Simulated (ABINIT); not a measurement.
**Several settings converged on Ir (Fm-3m, 1 atom in the cell)**

```yaml
crystal:
  lattice:
    - [0.00000, 1.91040, 1.91040]
    - [1.91040, 0.00000, 1.91040]
    - [1.91040, 1.91040, 0.00000]
  atoms:
    - { symbol: Ir, position: [0.00000, 0.00000, 0.00000] }
```

Base method: PBE, PAW (JTH v2.0 PBE PAW) (plane waves; ABINIT).

Base settings: pseudos = [Ir.GGA_PBE-JTH.xml]; ecut = 544 eV; pawecutdg = 1088 eV; occopt = 7; tsmear = 0.1 eV; ngkpt = 11 11 11; nshiftk = 1; shiftk = 0 0 0; potentials = JTH v2.0 PBE PAW; nband = 13.

The count of work is k-points × plane waves × bands × iterations; it is no time. 

**Shifted k-point meshes**

In this ladder: shiftk = 0.5 0.5 0.5.

Only quantities that move along the ladder and can be compared are tabulated.

These are the values that this program gave, and no reference: the one-centre exchange-correlation terms come from a truncated expansion.

| ngkpt | free energy less the last step's (meV/atom) | pressure (GPa) | count of work / last |
|---|---|---|---|
| 3 3 3 | 96.48 | 15.77 | 0.014 |
| 5 5 5 | 0.96 | 14.82 | 0.038 |
| 7 7 7 | 11.80 | 14.94 | 0.090 |
| 9 9 9 | 1.05 | 14.78 | 0.16 |
| 11 11 11 | 3.07 | 14.74 | 0.34 |
| 17 17 17 | 0.00 | 14.69 | 1.0 |

Coarsest ngkpt that holds the pressure within 0.5 GPa of the last step, with all finer ones: 5 5 5, at 0.038 of the last step's count of work; the step before is off by 1.1 GPa.

Coarsest ngkpt that holds the free energy within 5 meV/atom: not settled: the last two steps still differ by 3.1 meV/atom, over half the tolerance, so the ladder does not show it.

**The k-point mesh at a smearing width of 0.3 eV**

In this ladder: tsmear = 0.3 eV.

Only quantities that move along the ladder and can be compared are tabulated.

These are the values that this program gave, and no reference: the one-centre exchange-correlation terms come from a truncated expansion.

```csv
ngkpt,free energy less the last step's (meV/atom),pressure (GPa),count of work / last
5 5 5,232.20,20.08,0.022
8 8 8,61.88,16.70,0.065
11 11 11,17.42,15.61,0.13
16 16 16,3.91,15.31,0.35
24 24 24,0.00,15.08,1.0
```

State of the pressure at the end of the ladder: still drifting one way, by 0.52 GPa over the last two steps, so the last step is no safe reference.

Coarsest ngkpt that holds the free energy within 5 meV/atom: not settled: the last two steps still differ by 3.9 meV/atom, over half the tolerance, so the ladder does not show it.

**The number of bands**

The mesh stays at the base's, so the ladder's end is converged at best in this setting alone.

Only quantities that move along the ladder and can be compared are tabulated.

These are the values that this program gave, and no reference: the one-centre exchange-correlation terms come from a truncated expansion.

| nband | free energy less the last step's (meV/atom) | pressure (GPa) | count of work / last |
|---|---|---|---|
| 8 | 182.94 | 18.12 | 0.47 |
| 9 | 0.00 | 15.26 | 0.29 |
| 10 | 0.00 | 15.26 | 0.27 |
| 12 | 0.00 | 15.26 | 0.35 |
| 18 | 0.00 | 15.26 | 0.53 |
| 40 | 0.00 | 15.26 | 1.0 |

Coarsest nband that holds the free energy within 1 meV/atom of the last step, with all finer ones: 9, at 0.29 of the last step's count of work; the step before is off by 180 meV/atom.

Coarsest nband that holds the pressure within 0.2 GPa of the last step, with all finer ones: 9, at 0.29 of the last step's count of work; the step before is off by 2.9 GPa.

On the base run: the starting cell has typed, rounded lattice constants, without a prior relaxation at this level. Its lattice was rescaled by up to half a per cent. Spin polarisation is off. In the base run, with a pressure of about 15 GPa the cell is away from its equilibrium volume at this level.
